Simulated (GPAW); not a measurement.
GPAW is run on ScPd (Pm-3m, 2 atoms in the cell), and the run fails. The aim is a self-consistent single point with DFT LDA (Perdew-Wang 92), plane waves, GPAW PAW datasets LDA (gpaw-data 1.0.1).

Input:

```python
from ase import Atoms
from ase.dft.kpoints import monkhorst_pack
from ase.units import GPa
from gpaw import GPAW, PW

atoms = Atoms(['Sc', 'Pd'],
              cell=[[3.288252, 0.000000, 0.000000],
                    [0.000000, 3.288252, 0.000000],
                    [0.000000, 0.000000, 3.288252]],
              scaled_positions=[[0.500000, 0.500000, 0.500000],
                                [0.000000, 0.000000, 0.000000]],
              pbc=True)

calc = GPAW(mode=PW(20),
            xc='LDA',
            kpts=monkhorst_pack((13, 13, 13)) + [0.5 / 13, 0.5 / 13, 0.5 / 13],
            occupations={'name': 'methfessel-paxton', 'width': 0.05, 'order': 1},
            nbands=-8,
            convergence={'density': 1e-05},
            symmetry={'symmorphic': False, 'tolerance': 0.0005},
            maxiter=120)

atoms.calc = calc

energy = atoms.get_potential_energy()
print('Energy (eV):', round(energy, 6))
forces = atoms.get_forces()
print('Forces (eV/Ang):')
print(forces.round(5))
stress = atoms.get_stress()
print('Stress (GPa, Voigt):', (stress / GPa).round(4))
```

Output (repeated stretches shortened):

```
Input parameters:
  convergence: {density: 1e-05}
  kpts: [[-0.42307692 -0.42307692 -0.42307692],
         [-0.42307692 -0.42307692 -0.34615385],
         [-0.42307692 -0.42307692 -0.26923077],
         ...,
         [ 0.5         0.5         0.34615385],
         [ 0.5         0.5         0.42307692],
         [ 0.5         0.5         0.5       ]]
   [... lines left out ...]
84 k-points in the irreducible part of the Brillouin zone
       k-points in crystal coordinates                weights
   0:     0.03846154    0.03846154    0.03846154          8/2197
   1:     0.11538462    0.03846154    0.03846154         24/2197
   2:     0.11538462    0.11538462    0.03846154         24/2197
   [... 7 lines left out ...]
          ...
  83:     0.50000000    0.50000000    0.50000000          1/2197

Wave functions: Plane wave expansion
  Cutoff energy: 20.000 eV
  Number of coefficients (min, max): 6, 10
  Pulay-stress correction: 0.000000 eV/Ang^3 (de/decut=0.000000)

Occupation numbers: Methfessel-Paxton:
  width: 0.0500  # eV
  order: 1

Eigensolver

Densities:
  Coarse grid: 4*4*4 grid
  Fine grid: 8*8*8 grid
  Total Charge: 0.000000

Density mixing:
  Method: separate
  Backend: pulay
  Linear mixing parameter: 0.05
  old densities: 5
  Damping of long wavelength oscillations: 50

Hamiltonian:
  XC and Coulomb potentials evaluated on a 8*8*8 grid
  External potential:
    NoExternalPotential

Number of atoms: 2
Number of atomic orbitals: 25
Number of bands in calculation: 21
Number of valence electrons: 27
Bands to converge: occupied

Density initialized from atomic densities
  21 bands from LCAO basis set

Atomic positions and initial magnetic moments

Positions:
   0 Sc     1.644126    1.644126    1.644126    ( 0.0000,  0.0000,  0.0000)
   1 Pd     0.000000    0.000000    0.000000    ( 0.0000,  0.0000,  0.0000)

Unit cell:
           periodic     x           y           z      points  spacing
  1. axis:    yes    3.288252    0.000000    0.000000     4     0.8221
  2. axis:    yes    0.000000    3.288252    0.000000     4     0.8221
  3. axis:    yes    0.000000    0.000000    3.288252     4     0.8221

  Lengths:   3.288252   3.288252   3.288252
  Angles:   90.000000  90.000000  90.000000

Effective grid spacing dv^(1/3) = 0.8221

Traceback (most recent call last):
   [... frames left out ...]
numpy.linalg.LinAlgError: Internal potrf return info = [9] for slices [0].
```

**Question.** From the messages shown, name the fault and mend the input.

**Answer.** The fault is a plane-wave cutoff that is far too low. `PW` takes its value in eV, and 20 eV leaves at most 10 plane waves for 21 bands, so the bands can't be linearly independent and the Cholesky step of their orthonormalisation fails. To fix it, raise the cutoff to a value in eV that suits these PAW datasets. The program stopped with an error.

The sound input it was made from differs as follows (other fixes are possible):
```diff
-calc = GPAW(mode=PW(20),
+calc = GPAW(mode=PW(850),
```

With that input, the run converged in 25 iterations: free energy E − TS (from the program's reference atoms) -12.2432 eV; Fermi level (on the code's own zero) 8.32 eV; pressure -6.32 GPa (DFT LDA (Perdew-Wang 92), plane waves, GPAW PAW datasets LDA (gpaw-data 1.0.1)).

On the sound input: the starting cell comes from a database of computed structures (which also holds hypothetical and non-ambient phases and stackings), without a prior relaxation at this level. Its lattice was rescaled by a random factor within 2.5 % of one. Spin polarisation is off. With a pressure of about -6 GPa the cell is away from its equilibrium volume at this level.
